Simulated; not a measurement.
## MgSe: biaxial strain −3.00 %, plane normal [001], relaxed out of plane

Start from MgSe in the rock salt structure (space group Fm-3m, No. 225; a = 5.450 Å). Axes: x, y, z lie along the cube axes.

The change: biaxial strain −3.00 %, plane normal [001], relaxed out of plane (Cartesian); in-plane vectors clamped, the third vector and the atoms free.

Calculations: PBEsol, PAW, 420 eV (no spin-orbit coupling). k-mesh 10×10×10 (Γ-centred); smearing 0.05 eV (Fermi–Dirac).

The shortest interatomic distance drops by 0.154 bohr (5.149 bohr → 4.995 bohr) and the energy rises by 18 meV/atom. The pressure (mean of the normal stresses, compression positive) goes from zero to 3.46 GPa and the band gap shrinks by 0.132 eV to 1.64 eV. The gap character amounts to indirect, Γ → X and the smallest direct gap rises by 0.17 eV, from 2.50 eV to 2.67 eV. The electron mass goes from 0.49 mₑ along k, 0.23 mₑ across (at X) to 0.47 mₑ along k, 0.24 mₑ across (at X) and the hole mass amounts to 0.15 mₑ out of plane, 0.78 mₑ in plane (at Γ). The valence-band top at Γ (three highest levels, from the VBM) changes from 0.00, 0.00, 0.00 eV to 0.00, -0.21, -0.21 eV and the valley order (the lowest conduction-band minima on the path, energy above the VBM, named in the base's zone) changes from X along ⟨100⟩ 1.78 eV; Γ 2.50 eV to X along [100] 1.64 eV; X along [001] 1.90 eV; Γ 2.67 eV. The out-of-plane strain amounts to +1.69 % and the ratio −ε⊥/ε∥ amounts to 0.56.

Final structure (turned so that z lies along the plane normal):

```yaml
crystal:
  lattice:
    - [3.73782, 0.00000, 0.00000]
    - [0.00000, 3.73782, 0.00000]
    - [1.86891, -1.86891, 2.77077]
  atoms:
    - { symbol: Mg, position: [0.00000, 0.00000, 0.00000] }
    - { symbol: Se, position: [0.50000, 0.50000, 0.00000] }
```

Cost of the whole job for the changed cell (relaxation, final SCF and bands): around 14 core-seconds (rough).

Masses are band curvatures over ±0.01 Å⁻¹ around the edge. Along k means along the line from Γ to the band edge. Stability against distortions was not tested. k-point labels follow each cell's own Brillouin zone.
